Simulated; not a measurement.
Defect migration in TaRh3 (Pm-3m): Ta vacancy, neutral cell. The step: one Rh neighbour of the other sublattice jumps into the vacancy and becomes an antisite; the atom moves 2.66 Å along (0.00, 0.48, -0.48) of the unit cell; from a vacant Ta site with 12 nearest neighbours to a vacant Rh site with 12 nearest neighbours, Rh on the Ta site 2.75 Å away; the moving atom starts with neighbours 8 Rh at 2.75; 3 Ta at 2.75 Å and ends with 4 Rh at 2.68, 2 Rh at 2.73, 4 Rh at 2.78, Rh at 2.85 Å. DFT values are from the program (plane-wave PAW, 420 eV unless said) in a cell of 32 host sites, spin-restricted, static, with no finite-size correction. Forms of the defect that were not tried may lie lower. For the PBE band: the saddle point's order was not checked, and it lies on a symmetry element of the cell, where a band can be held. The 2×2×2 mesh is too coarse for this metal: at the same geometries the denser mesh moves the PBE barrier from 1.99 to 2.32 eV. The r2SCAN barrier is on the coarse mesh too, so compare it only with PBE on that mesh, and don't take it as converged.

```csv
Level,Forward barrier (eV),Cost of the band or of the saddle's single point
"CHGNet universal potential (has no charge state), its own band",0.89,-
"PBE, a 2×2×2 k-point mesh shifted by half a step, band relaxed",1.99,about 27 core-minutes (a rough figure)
"PBE, a 4×4×4 k-point mesh shifted by half a step, same geometries",2.32,around 7 core-minutes (rough)
"r2SCAN at 500 eV, a 2×2×2 k-point mesh shifted by half a step, same geometries",2.03,roughly 3 core-minutes
```

The program is a code for electronic structure.
